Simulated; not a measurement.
The reference is KNbO3 in the cubic perovskite structure (space group Pm-3m, No. 221; a = 3.996 Å). Axes: x, y, z lie along the cube axes.

Computed with r2SCAN, no spin-orbit coupling.

One thing is altered: the cell is scaled by 1.0298 in all directions; the atoms relax in the strained cell.

**Question.** Predict the stress tensor and what it implies for the stiffness.

**Answer.** Stress of the strained cell less that of the base (GPa, compression positive):
```
 -14.12    0.00    0.00
   0.00  -14.12    0.00
   0.00    0.00  -14.12
```

Then B = −ΔP/(ΔV/V₀) with ΔV/V₀ = 0.0921 gives secant stiffness values (nonlinear terms included at this strain): B ≈ 153 GPa.

As a check, the harmonic strain energy −½ V₀ Δσ:ε is 50 meV/atom; the computed energy rise is 56 meV/atom.

Stability against distortions was not tested. Many cubic perovskites are stable only at high temperature; tilts and polar distortions were not tested. This is not the structure that KNbO3 has at room temperature and ambient pressure.
